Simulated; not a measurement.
## The (20-21) surface of MoP in its 1x1 cell (cut with top plane Mo + P, bottom plane Mo + P), outermost plane spacing 0.21 Å in the ideal cut

All values below come from PBE (plane waves to 420 eV, PAW).

Model: 18-atom slab, Mo9P9, 10.5 Å thick at the start (thin: gaps and levels are the slab's own), 12x6x1 mesh, Fermi-Dirac 0.1 eV, dipole correction, all atoms relaxed; held to the part of the start's symmetry that mesh and held atoms allow; no spin, no spin-orbit, no U.

The surface energy (mean of two unlike faces) is 2.10 J/m². The surface energy before relaxation (mean of two unlike faces) is 2.38 J/m². The work function of the top face comes out as 4.51 eV and the energy released by relaxation comes out as 0.79 eV. The cost comes out as roughly 16 core-minutes.
